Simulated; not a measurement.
System: interstitial Na in rutile SnO2 (charge state +1). Level of theory: PBE, PAW (plane waves to 420 eV).

72-site cell at the relaxed PBE lattice, one k-point at (0.250, 0.250, 0.250), smearing 0.01 eV, spin-restricted, no finite-size correction. Static, classical nuclei. The charge state is imposed; whether it is stable for some Fermi level was not computed. Sites that were not tried may lie lower.

Barriers: single points on a 2×2×2 k-point mesh shifted by half a step at the bands' geometries.

A. a concerted move, in which Na travels most; the atom moves 1.61 Å along (0.00, 0.00, -0.50) of the unit cell; the moving atom starts with neighbours 2 O at 2.05, 4 O at 2.28; 2 Sn at 2.65 Å and ends with 2 O at 2.05, 4 O at 2.28; 2 Sn at 2.65 Å; saddle order not checked, on a symmetry element.
B. a direct jump of one Na atom; the atom moves 3.41 Å along (0.50, 0.50, 0.00) of the unit cell; the moving atom starts with neighbours 2 O at 2.05, 4 O at 2.28; 2 Sn at 2.65 Å and ends with 2 O at 2.05, 4 O at 2.28; 2 Sn at 2.65 Å; saddle order not checked, on a symmetry element.

A band can be held on a symmetry element, so unchecked saddle points there may be too high.

Problem. Order them by forward barrier (lowest first) at the level PBE, PAW.

Solution. A (0.22 eV), B (2.73 eV)
